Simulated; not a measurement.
We look at the formation energy of RbSr(BC)6 (Pm-3) from the elements. Reaction: 6 B (R-3m) + Rb (bcc) + Sr (fcc) + 6 C (graphite) → RbSr(BC)6 (Pm-3). Negative: the products are lower in energy. The value is per atom of the solid.

RbSr(BC)6 (Pm-3), 14 atoms in the cell; this is a structure built by hand that this text hasn't matched to a measured one, k-point mesh 8×8×8 on the run's own vectors.
```
RbSrB6C6
1.0
    4.87245     0.00000     0.00000
    0.00000     4.87245     0.00000
    0.00000     0.00000     4.87245
Rb Sr B C
1 1 6 6
Direct
  0.00000   0.00000   0.00000
  0.50000   0.50000   0.50000
  0.24886   0.50000   0.00000
  0.75114   0.50000   0.00000
  0.00000   0.24886   0.50000
  0.00000   0.75114   0.50000
  0.50000   0.00000   0.24886
  0.50000   0.00000   0.75114
  0.25498   0.00000   0.50000
  0.74502   0.00000   0.50000
  0.50000   0.25498   0.00000
  0.50000   0.74502   0.00000
  0.00000   0.50000   0.25498
  0.00000   0.50000   0.74502
```

B (R-3m), 12 atoms in the cell, k-point mesh 8×8×8 on the run's own vectors. Conventional cell: a = b = 4.8609 Å, c = 12.4623 Å, α = β = 90.00°, γ = 120.00°.

Rb (bcc, Im-3m), 1 atom in the cell, k-point mesh 16×16×16 on the run's own vectors. Conventional cell: a = 5.585 Å, b = 5.585 Å, c = 5.585 Å, α = 90.00°, β = 90.00°, γ = 90.00°.

Sr (fcc, Fm-3m), 1 atom in the cell, k-point mesh 18×18×18 on the run's own vectors. Conventional cell: a = 5.937 Å, b = 5.937 Å, c = 5.937 Å, α = 90.00°, β = 90.00°, γ = 90.00°.

C (graphite, P6₃/mmc), 4 atoms in the cell, k-point mesh 18×18×6 on the run's own vectors. Conventional cell: a = 2.4650 Å, b = 2.4650 Å, c = 6.7419 Å, α = 90.00°, β = 90.00°, γ = 120.00°.

All numbers come from an electronic-structure code, plane waves with PAW, the program's default PAW set, cutoff 420 eV, 500 eV for r2SCAN. The structures are at rest with PBE+D3(BJ); other levels are single points on them. Neutral cells; Fermi-Dirac smearing of at most 0.10 eV in the solids, energies taken to zero width. The lattices are those relaxed with PBE+D3(BJ), so at other levels the solids can be strained, which adds to the spread. A dispersion term (D3(BJ), or D4 for r2SCAN) was computed beside these levels and is taken off wherever the name lacks it. No zero-point or thermal terms. Cells are local rest points, mostly with their start's symmetry.

Q: Predict the value from PBE+D3(BJ).

A: 0.31 eV/atom, for 6 B (R-3m) + Rb (bcc) + Sr (fcc) + 6 C (graphite) → RbSr(BC)6 (Pm-3).

Q: What do the other levels give, and how wide is the spread?

A: 
| Functional | value (eV/atom) | less PBE+D3(BJ) |
|---|---|---|
| PBE | 0.38 | 0.07 |
| r2SCAN+D4 | 0.32 | 0.01 |

The levels shown span 0.07 eV/atom, from PBE+D3(BJ) (0.31) to PBE (0.38).
